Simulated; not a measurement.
## Migration barriers: interstitial O in zinc-blende AlSb, neutral cell

System: interstitial O in zinc-blende AlSb (neutral cell). Method: PBE, PAW (plane waves to 420 eV).

Settings: 64 host sites, the relaxed PBE lattice, one k-point at (0.250, 0.250, 0.250), smearing 0.01 eV, spin-restricted, no image-charge correction. No zero-point or tunnelling terms. Spin-orbit coupling is left out. The charge state is imposed; whether it is stable for some Fermi level was not computed. Sites that were not tried may lie lower.

Barriers: single points on a 2×2×2 k-point mesh shifted by half a step at the bands' geometries (they differ from the bands' own by up to 0.17 eV, and are uncertain by about as much).

| Route | Start site over the lowest site run (eV) | Hop (Å) | Forward barrier (eV) | Backward barrier (eV) | Neighbours at the start | Neighbours at the saddle | Saddle order | Forward, on the band's own sampling (eV) |
|---|---|---|---|---|---|---|---|---|
| a concerted move, in which O travels most | 0.00 | 1.54 | 1.12 | 1.12 | Al at 1.71; Sb at 1.97 Å | Al at 1.72 Å | first order | 0.95 |

Paths come from CI-NEB runs.   A further band (a concerted move, in which O travels most, 1.89 Å) gave 0.60 eV forward on its own sampling, 0.60 eV above the lowest site run, but a shoulder points to a second hump between its images, so it is not taken as a result. A further band (a direct jump of one O atom, 1.01 Å) gave 0.013 eV forward on its own sampling, 0.013 eV above the lowest site run, but it is nearly flat, so it is not taken as a result.

The whole set of runs took around 4 core-hours (rough).
